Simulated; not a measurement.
We consider α-phase Li3N, described by G0W0@HSE06 (hard PAW, contour deformation).

The cell has the measured lattice parameters. Conventional cell: a = 3.6520 Å, b = 3.6520 Å, c = 3.8660 Å, α = 90.00°, β = 90.00°, γ = 120.00°.

The quasiparticle gap at Γ at a fixed k mesh 3×3×2:

| response cutoff | value (eV) |
|---|---|
| 200 eV, 527 empty bands | 2.577 |
| 250 eV, 736 empty bands | 2.619 |
| 300 eV, 968 empty bands | 2.646 |
| 400 eV, 1490 empty bands | 2.675 |

### Question
Taking the value to converge with the response cutoff E as E^(−3/2), extrapolate from the last two rows.

### Answer
With y = y∞ + c/w and weights w = 5196 and 8000 for the last two rows, y∞ = (w2 y2 − w1 y1)/(w2 − w1) = (8000 × 2.675 − 5196 × 2.646)/2804 = 2.729 eV, which lies 0.054 beyond the last row. Successive pairs of rows give 2.725, 2.732, 2.729. The limit also hangs on the law assumed, so its last digits aren't firm.

The other settings are not extrapolated, so this is the limit in one setting alone.

At the last cutoff the smallest gap on this mesh is 2.46 eV, with an edge away from Γ.

Note: GW on a hybrid start was not checked against another program.

The program is a quantum-chemistry and plane-wave code.
